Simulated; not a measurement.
**Energy of Bi2Te3 (space group No. 164) less that of tetradymite Bi2Te3, by level of theory**

The No. 164 cell is a hypothetical structure, with one Te–Bi–Te–Bi–Te layer per cell. No measured value is used here.

```json
[
 {"level (code)": "PBE", "value (meV/atom)": "2"},
 {"level (code)": "PBEsol", "value (meV/atom)": "11"},
 {"level (code)": "PBE-D3(BJ)", "value (meV/atom)": "[?]"}
]
```

Q: Complete the blanks.

A: 
- PBE-D3(BJ), value (meV/atom): 15

Density-functional levels without +SOC have no spin–orbit coupling. Each level is taken at its own relaxed cell. The program's density-functional and Hartree–Fock values are scalar-relativistic unless marked +SOC, with PAW data made under PBE.
